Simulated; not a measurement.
Take ZnSnP$_{2}$ in the chalcopyrite structure (space group I-42d, No. 122; a = 5.622 Å, c = 11.282 Å) as the base. Axes: x, y, z lie along a, b, c of the conventional cell.

The values are results of PBEsol (PAW, no spin-orbit coupling), earlier PAW set, not measurements.

It is then changed as follows: the cell is compressed by 0.45 % along z with no lateral relaxation, atoms relaxed at fixed cell.

Predict the stress tensor and what it implies for the stiffness.

Stress of the strained cell less that of the base (GPa, compression positive):
```
   0.25    0.00    0.00
   0.00    0.25    0.00
   0.00    0.00    0.50
```

Then −Δσ_ii/ε with ε = -0.0045 gives relaxed-ion elastic constants: C33 ≈ 112 GPa, C13 ≈ 57 GPa and C23 ≈ 57 GPa.

Whether these cells are dynamically stable was not tested.
